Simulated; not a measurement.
An input (DFT with PBE-D3(BJ), PAW potentials and a 420 eV plane-wave cutoff, no SOC):

Input:
```yaml
crystal:
  lattice:
    - [1.5765521391, 0.9102228019, 5.9970970613]
    - [-1.5765521391, 0.9102228019, 5.9970970613]
    - [0, -1.8204456038, 5.9970970613]
  atoms:
    - { symbol: Mo, position: [0.00001735, 0.00001735, 0.00001735] }
    - { symbol: S, position: [0.7535472837, 0.7535472837, 0.7535472837] }
    - { symbol: S, position: [0.5797353662, 0.5797353662, 0.5797353662] }
basis: { ecutwfc: 420, ecutrho_ratio: 4, xc_grid: 2, fft_grid_basis: typed }
kpoints: { mp_grid: { grid: [12, 12, 12] } }
hamiltonian:
  xc: pbe
  dispersion: d3bj
  pseudopotentials: { kind: paw }
scf: { occupations: { method: fermi_dirac, width: 0.05 } }
relax: { f_tol: 0.005, max_steps: 50, cell: { stress_tol: 0.01, sigma_target: [0, 0, 5, 0, 0, 0] } }
output: { forces: true, stress: true }
checkpoint: { write: state.ck, write_every: 1000 }
```

### Question
Which symmetry and how many k-points will the program report, and about how many plane waves at Γ?

### Answer
Space group R3m (ITA 160) with 6 operations, k-points 189 of 1728, and 999 plane waves at Γ.

### Question
And the cell volume once relaxed under the load?

### Answer
49.05 Å$^{3}$, down from 51.64 Å$^{3}$ at the start.

Load acts through the strain it causes; cell and atoms are relaxed under it. sigma_target is in GPa, compression positive, in the order xx, yy, zz, yz, xz, xy. Stability under load was not tested beyond the relaxation. The cell was made from MoS$_{2}$ in the 3R-MoS2 type structure (space group R3m, No. 160; layered, stacked along the Cartesian z axis) by this change: uniaxial stress, 5 GPa compression along z.
